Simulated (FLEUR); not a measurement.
Input and output of a self-consistent single point for AlCo (P1, 2 atoms in the cell) (FLEUR).

Method: FLEUR with PBE, all-electron FLAPW (FLEUR), scalar-relativistic valence.

The change in words: atoms moved at random. Reference geometry:
```yaml
crystal:
  lattice:
    - [2.79515, 0.00000, 0.00000]
    - [0.00000, 2.79515, 0.00000]
    - [0.00000, 0.00000, 2.79515]
  atoms:
    - { symbol: Al, position: [0.00000, 0.00000, 0.00000] }
    - { symbol: Co, position: [0.50000, 0.50000, 0.50000] }
```

Reference input (self-consistent single point, DFT, PBE, all-electron FLAPW (FLEUR), scalar-relativistic valence): Kmax = 4.1 1/bohr; GmaxXC = 16.4 1/bohr; xcFunctional = pbe; jspins = 1; l_soc = F; mode = gauss; fermiSmearingEnergy = 0.00999582 Htr; mesh (inpgen div1-3) = 9 9 9; inpgen gamma flag = false; Gmax = 16.4 1/bohr; numbands = 0; maxIterBroyd = 40. This run's input differs from it in these lines:

```diff
@@ -10,4 +10,4 @@
 2
-13 0.0000000000 0.0000000000 0.0000000000
-27 0.5000000000 0.5000000000 0.5000000000
+13 -0.0045510000 -0.0024990000 -0.0049910000
+27 0.5045510000 0.5024990000 0.5049910000
 
@@ -76,3 +76,3 @@
       <atomGroup species="Aluminum (Al)">
-         <relPos label="                   1">.0000000000 .0000000000 .0000000000</relPos>
+         <relPos label="                   1">-.0045510000 -.0024990000 -.0049910000</relPos>
          <force calculate="T" relaxXYZ="TTT"/>
@@ -80,3 +80,3 @@
       <atomGroup species="Cobalt (Co)">
-         <relPos label="                   2">1.000/2.000 1.000/2.000 1.000/2.000</relPos>
+         <relPos label="                   2">-.4954490000 -.4975010000 -.4950090000</relPos>
          <force calculate="T" relaxXYZ="TTT"/>
```

Output (repeated stretches shortened):

```
 Iteration:     1   Distance:      16.80310525 me/bohr^3
 Iteration:     2   Distance:      14.53926450 me/bohr^3
 Iteration:     3   Distance:      13.12371397 me/bohr^3
 Iteration:     4   Distance:       3.19685220 me/bohr^3
 Iteration:     5   Distance:       3.68257496 me/bohr^3
   [... 6 lines left out ...]
 Iteration:    12   Distance:       0.00044623 me/bohr^3
 Iteration:    13   Distance:       0.00004240 me/bohr^3
 Iteration:    14   Distance:       0.00005187 me/bohr^3
 Iteration:    15   Distance:       0.00000965 me/bohr^3
 Reset of history
 Run finished successfully
 Stop message:
   Structural relaxation: new displacements generated

[file out, last iteration]
             iter=     16
[...]
          total density-effective poten   -2.5853773237E+03
          total charge density-energy d   -7.8477655352E+01
 Updated energy parameters for spin:           1
[...]
 fermi energy and band-weighting factors:

[...]
FERMIE:
          first approx. to ef    (T=0)  :   0.416423 htr   (energy of the highest occ. eigenvalue)
          number of occ. states  (T=0)  :       3285
          first approx. to seigv (T=0)  :  -6.694117 htr
          sum of weights of occ. states :   9.000000
          sum of semicore charge        :   0.000000 e
          fermi energy=   0.41652 har   work function= -11.33404 ev
          number of valence electrons=  18.00000
   [... lines left out ...]
     k-point=  214
     k-point=  215
     k-point=  216
     k-point=  217
     k-point=  218
     k-point=  219
     k-point=  220
     k-point=  221
     k-point=  222
     k-point=  223
     k-point=  224
     k-point=  225
     k-point=  226
     k-point=  227
     k-point=  228
     k-point=  229
     k-point=  230
     k-point=  231
     k-point=  232
     k-point=  233
     k-point=  234
     k-point=  235
     k-point=  236
     k-point=
```

The run converged in 15 iterations. FLEUR gives forces in its relaxation mode, with a further iteration, so its stop message speaks of a relaxation. Against the reference run the total energy rises by 3.7 meV/atom and the largest force goes from 0.000 to 0.375 eV/Å.

The starting cell comes from a database of computed structures (which also holds hypothetical and non-ambient phases and stackings), without a prior relaxation at this level. Its lattice was rescaled by a random factor within 2.5 % of one. For this run, on top of that: atoms moved at random. Spin polarisation is off. Values depend on the basis (sphere radii, cutoffs, local orbitals), which need not be converged.

Cost on one core of a shared machine: roughly 5 min.
